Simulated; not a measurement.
## LiBr: point defects

Start from a 16-atom supercell of LiBr in the rock salt structure (space group Fm-3m, No. 225; a = 5.480 Å) at its relaxed geometry.

One neutral defect a cell, atoms relaxed at fixed cell.

Level of theory: DFT with r2SCAN, PAW potentials and a 500 eV plane-wave cutoff, spin-orbit coupling left out.

| variant | largest displacement of a host atom from its site in the perfect cell | pressure |
|---|---|---|
| perfect supercell | – | 0.0 GPa |
| Br interstitial (started 2.14 Å from the nearest host atom) | 1.22 Å | 6.7 GPa |
| Br on a Li site (antisite) | 0.36 Å | 3.6 GPa |
| Li vacancy | 0.04 Å | -0.4 GPa |

Other magnetic orders, which the real material may have, were not ruled out. In so small a cell the defect repeats every few ångströms: this is an ordered compound, not a dilute defect. A case with no gap was solved on a k-mesh chosen for an insulator, which is coarse for it.
